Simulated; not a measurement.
DFT, PBE, Gaussian basis def2-SVP: ethanol (CCO), 9 atoms. The geometry is a generated start, not checked to be a minimum at this level.

Input:
```yaml
crystal:
  periodic: [false, false, false]
  atoms:
    - { symbol: C, position_ang: [0.90265, -0.05, 0.02139] }
    - { symbol: C, position_ang: [-0.5742, -0.38551, 0.04059] }
    - { symbol: O, position_ang: [-1.33165, 0.77569, 0.34851] }
    - { symbol: H, position_ang: [1.21732, 0.35934, 0.98697] }
    - { symbol: H, position_ang: [1.11618, 0.7142, -0.73316] }
    - { symbol: H, position_ang: [1.50146, -0.93829, -0.19825] }
    - { symbol: H, position_ang: [-0.78503, -1.14212, 0.80193] }
    - { symbol: H, position_ang: [-0.90171, -0.77145, -0.9295] }
    - { symbol: H, position_ang: [-1.14502, 1.43812, -0.33848] }
basis:
  gaussian: { orbitals: def2-SVP }
hamiltonian:
  xc: pbe
output:
  forces: true
```

The program reports correlated or occupied orbitals a spin: 13×13, virtual orbitals a spin: 59×59.

Machine: one whole node, Arm Neoverse V2, 96 cores on 1 socket, no SMT, 1 L3 cache group.

Times are wall-clock medians of two to five runs, from launch to exit, with nothing else on the machine. Processes are pinned to neighbouring cores unless said otherwise. The build: release build for Arm (Neoverse V2), one process with threads; another build can shift the numbers. Scratch files lie in a memory file system.

```tsv
cores	layout	wall time	speed-up over 1	efficiency	core-seconds
1	1 thread	1.2 s	1.0×	100 %	1.2
4	4 threads	0.38 s	3.2×	79 %	1.5
8	8 threads	0.25 s	4.9×	61 %	2.0
16	16 threads	0.19 s	6.4×	40 %	3.1
32	32 threads	0.18 s	6.9×	22 %	5.6
64	64 threads	0.19 s	6.3×	10 %	12
88	88 threads	0.21 s	5.7×	6 %	19
```

Efficiency, counted from 1 core, stays above one half up to 8 cores and is 40 % at 16. The shortest time, 0.18 s, comes at 32 cores; at 88 the run, laid out as 88 threads, is slower again (0.21 s). The share that grows most is that of start and exit outside the program's clock: from 3.0 % of the time on 1 core to 32 % on 88.
